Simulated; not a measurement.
Cell and atoms of amorphous Si₂₈C₁₆N₂₄RuH₈:

```
RuC16H8N24Si28
1.0
    9.86737     0.00000     0.00000
    0.00000     9.86737     0.00000
    0.00000     0.00000     9.86737
Si C N Ru H
28 16 24 1 8
Cartesian
  3.30526   9.55425   0.41708
  6.77224   2.31877   2.68000
  6.39998   6.03737   4.12155
  9.72682   7.82156   8.53755
  3.96209   2.37732   1.31232
  8.80022   3.14879   1.03494
  2.10959   2.74169   6.71162
  3.84801   8.08446   5.06689
  3.92697   4.73403   6.67096
  4.67286   1.21976   4.28236
  3.23045   7.54150   7.93119
  4.88345   8.63924   2.50917
  3.92250   6.54638   0.85556
  7.16952   4.58244   2.32625
  9.75842   9.86060   3.75159
  6.16682   6.35048   7.24930
  2.91585   3.79502   9.58424
  1.03822   4.89303   0.95930
  6.02508   2.38641   6.41569
  3.32622   0.52945   6.76385
  0.96948   7.72711   5.96242
  0.53150   9.28719   1.10297
  7.69916   4.99854   0.08188
  7.91369   4.31560   7.06760
  9.20480   6.66281   0.74264
  0.81011   1.00663   8.85576
  6.75881   9.13417   5.10262
  7.78458   8.18183   2.25678
  8.60263   9.57975   5.19073
  1.65651   5.47536   5.09982
  0.37994   3.31090   6.16719
  9.20000   8.56485   6.09957
  6.91070   8.10586   6.92274
  8.44116   7.98800   7.07726
  5.49130   4.08310   6.02486
  2.77248   4.76218   5.17914
  1.40628   8.70507   3.69532
  5.10101   1.44427   8.75130
  0.75676   1.61492   4.33299
  4.57362   6.57593   3.95832
  1.90604   8.96012   2.44562
  0.00138   2.64835   4.99195
  4.66524   0.93629   0.13192
  3.08768   1.66635   5.26262
  9.59090   4.21042   6.90208
  3.83226   8.72875   6.78082
  6.13805   1.13898   5.22836
  4.37915   6.26750   7.40950
  6.55895   5.19512   5.86193
  1.81117   0.53395   0.31674
  2.14530   8.41711   4.85471
  2.67491   5.39676   0.49909
  7.44154   2.66049   7.30152
  4.89482   9.23921   4.20444
  0.66094   6.15169   5.18583
  3.25400   9.28476   2.10880
  3.47964   7.94030   9.62994
  9.70823   9.40186   9.25831
  7.18217   5.34213   8.29842
  4.77904   1.48030   7.52366
  1.86603   1.12272   7.47974
  4.33539   6.93816   2.57576
  9.00753   9.45515   2.22730
  1.46918   7.47715   7.62503
  2.99251   3.80385   7.83402
  4.93040   2.03863   2.74609
  2.02827   1.27606   4.40687
  7.17165   7.66059   3.85499
  1.25000   2.57102   0.83371
  5.18419   6.01970   0.28740
  8.21992   2.00259   7.32149
  8.63824   0.67418   5.73138
  2.46405   2.36383   2.13794
  3.24025   4.41257   4.26094
  6.45056   8.76610   7.68017
  8.86685   2.84219   4.57732
  5.54982   0.60425   0.71435
```

Computed with PBE, scalar-relativistic without spin-orbit coupling (plane waves to 420 eV, PAW). Neutral PBE cell, which sets pressure and energy: sampling: a 2×2×2 Γ-centred mesh; Fermi-Dirac width 0.01 eV; collinear spin, started from moments on atoms; no Hubbard U, moments started parallel, and no other order was tried. In the spin-polarised cell the level spacing at the Fermi energy can part levels of unlike spin.

The cell was made by melting and quenching with the CHGNet potential and then relaxed with DFT. N atoms were pushed apart under 1.9 Å during the dynamics, to hinder bonds among them. The hot cell started wider than the set density and was brought back towards it in steps. It is the lowest in DFT energy of 2 quenches. It is a model cell: composition and starting density were chosen by hand, and all elements were melted together. No dispersion term was used. Its density started from a set value of 2.46 and ended at 2.46 g/cm³. Cooling (nominally 630 K/ps over its main leg) ran many orders faster than in experiment, which tends to leave more defects and strain. One small periodic cell is one sample of the glass; other quenches scatter about these values. The volume was held where the preparation left it.

Question: Give the pressure and the spacing of the highest filled and lowest empty levels.

Answer: 
The pressure on a 2×2×2 Γ-centred mesh is -1.81 GPa, the largest force and stress component on that mesh (the relaxation ran on the zone centre alone) comes out as 0.37 eV/Å and 3.8 GPa and the level spacing at the Fermi energy on a 2×2×2 Γ-centred mesh (PBE) comes out as 0.04 eV, only a few times the smearing width. The net moment is 0.00 μB (unpaired spins of both signs, a broken-symmetry state).

Question: At PBE and the zone centre, how localised are the states just below and above the Fermi level (participation number: the atoms over which a state spreads)?

Answer: The highest filled state is spread over 19.7 atoms' worth, largest on C40, with weights by element (charge in smoothed Voronoi cells) C 0.38, N 0.34, Si 0.23. The lowest empty state is spread over 19.2 atoms' worth, largest on Si28, with weights by element (charge in smoothed Voronoi cells) Si 0.56, N 0.22, C 0.16.

At the zone centre alone these two states lie 0.39 eV apart. On the 2×2×2 mesh the spacing nearly closes, and the smearing partly fills the levels at the Fermi energy. A nearly closed spacing in one fast-quenched cell at PBE doesn't show the material to be a metal.

Bonds are counted up to Si-Si 2.60 Å, Si-C 2.19 Å, Si-N 2.22 Å, Si-Ru 2.83 Å, Si-H 1.70 Å, C-C 1.78 Å, C-N 1.72 Å, C-Ru 2.44 Å, C-H 1.32 Å, N-N 1.70 Å, N-Ru 2.39 Å, N-H 1.22 Å, Ru-Ru 3.21 Å, Ru-H 1.95 Å, H-H 0.90 Å. Two cations that share two anions don't count as bonded, nor two that share one unless they lie closer than Si-Si 2.38 Å, Si-C 2.00 Å, Si-Ru 2.75 Å, C-C 1.63 Å, C-Ru 2.38 Å, Ru-Ru 3.12 Å.
